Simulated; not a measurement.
## SiO2 under a change: x(C) = 0.25, 12 atoms, C2/m

The reference is SiO2 in the rutile structure (stishovite, a high-pressure phase; space group P4_2/mnm, No. 136; a = 4.2359 Å, c = 2.6899 Å).

The other end (x = 1) is SiC2 in the rutile structure (space group P4_2/mnm, No. 136; a hypothetical phase, not in the database extracts checked): 10.15 Å³/atom, gap zero; this end may not be an ambient phase.

The change: a fraction x = 0.25 of the O sites is given to C, ordered in a cell of 12 atoms (starting symmetry C2/m) and fully relaxed.

Method: PBE, scalar-relativistic without spin-orbit coupling, earlier PAW set. Γ-centred 9×9×11 mesh, Fermi–Dirac width 0.05 eV, for the changed cell.

The shortest interatomic distance falls by 0.3745 Å, from 1.774 Å (Si–O) to 1.399 Å (C–C), because the C atoms bond to each other in pairs; it is not a shortening of the Si–O bonds. The band gap goes from 5.05 eV to zero. The mixing energy comes out as +0.02 eV/atom (to 0.01 eV only: unlike meshes or grids) (against an end that may be hypothetical).

Final structure:

```xyz
12
Lattice="4.5357 -2.7377 0.0000 4.5357 2.7377 0.0000 -0.3417 0.0000 4.0247" Properties=species:S:1:pos:R:3 pbc="T T T"
Si     6.6368     0.0000     1.9766
Si     2.0928     0.0000     2.0481
Si     4.5357    -1.4128     0.0000
Si     4.5357     1.4128     0.0000
O      8.2827     0.0000     0.9160
C      3.9658     0.0000     1.4377
O      6.0597    -1.4207     1.0115
O      6.0597     1.4207     1.0115
O      2.6699     1.4207     3.0132
O      2.6699    -1.4207     3.0132
C      4.7638     0.0000     2.5870
O      0.4469     0.0000     3.1087
```

Cost of the whole job for the changed cell (relaxation, final SCF and bands): very roughly 19 core-minutes.

These are small ordered cells, not random alloys; other orderings at the same x differ. No phonon test of stability was made. The final runs are not spin-polarised. The zero or small gap of Si2CO3 can change with the level of theory.
